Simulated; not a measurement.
Consider a (110) superlattice of 3 layers of Si and 3 of Ge (both in the zinc blende type), in-plane lattice that of Ge; the cell holds Si6Ge6; the substrate's cell, relaxed on its own mesh, departs from cubic by 0.3 %.

Method: PBE (plane waves to 420 eV, PAW). Spin–orbit coupling is left out; PBE gaps are too small against experiment. Its k-point mesh 8×6×3, Fermi–Dirac width 0.01 eV.

Predict its period and gap.


```
Quantity                                                                                        Result
---------------------------------------------------------------------  -------------------------------
period                                                                                         11.78 Å
in-plane lattice vector                                                                        4.078 Å
strain of bulk Si held on this lattice, in plane and along the normal  +5.42 and +5.13 %, then -1.89 %
PBE gap of the superlattice over the mesh and listed points off it                             0.21 eV
```
